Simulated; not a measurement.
# Ni2Si under a change: ↑↓↑↓↓↑↑↓ start, q = (0, 0, 1/2), 12 atoms

The parent structure is Ni$_{2}$Si (space group P6_3/mmc, No. 194; a = 3.8687 Å, c = 4.9175 Å; non-magnetic).

It is then changed as follows: the moments start antiparallel in the pattern ↑↓↑↓↓↑↑↓ in a 12-atom cell (cell doubled with q = (0, 0, 1/2) in the reciprocal basis of the base), and the cell is relaxed again.

All numbers come from PBEsol (PAW; 420 eV plane waves; no spin-orbit coupling), earlier PAW set. Settings: 14×14×10 k-points, 0.05 eV Fermi–Dirac smearing.

The volume per atom remains 10.62 Å³ and the lattice parameter a is still 3.869 Å. The c/a ratio remains 1.271 and the space group (of the atoms, moments ignored) remains P6_3/mmc (No. 194). The shortest interatomic distance stays 2.234 Å and the energy is nearly the same. The band gap stays zero.

Whether these cells are dynamically stable was not tested. Seeded moments were not kept for ↑↓↑↓↓↑↑↓ start, q = (0, 0, 1/2), 12 atoms and the base. The final runs are not spin-polarised, and both use the 6-atom cell.
